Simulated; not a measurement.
```
CELL_PARAMETERS angstrom
      3.09556     0.00000     0.00000
     -1.54778     2.68083     0.00000
      0.00000     0.00000    20.24289
ATOMIC_POSITIONS crystal
  Si 0.00000 0.00000 0.99998
  C  0.00000 0.00000 0.09400
  Si 0.66667 0.33333 0.12506
  C  0.66667 0.33333 0.21879
  Si 0.33333 0.66667 0.24996
  C  0.33333 0.66667 0.34373
  Si 0.00000 0.00000 0.37487
  C  0.00000 0.00000 0.46861
  Si 0.66667 0.33333 0.49998
  C  0.66667 0.33333 0.59400
  Si 0.00000 0.00000 0.62506
  C  0.00000 0.00000 0.71879
  Si 0.33333 0.66667 0.74996
  C  0.33333 0.66667 0.84373
  Si 0.66667 0.33333 0.87487
  C  0.66667 0.33333 0.96861
```

Method: PBE (plane waves to 420 eV, PAW). Spin–orbit coupling is left out; PBE gaps are too small against experiment. Its k-point mesh 9×9×2, Fermi–Dirac width 0.01 eV.

### Question
Which polytype is this, and how does it compare with the cubic form?

### Answer
SiC 8H (hccchccc), stacking ACBACABC, hexagonality 25 %, space group P6_3mc (a stacking that need not occur in nature); -0.5 meV/atom against 3C, layer spacing over a = 0.8174 (ideal 0.8165).
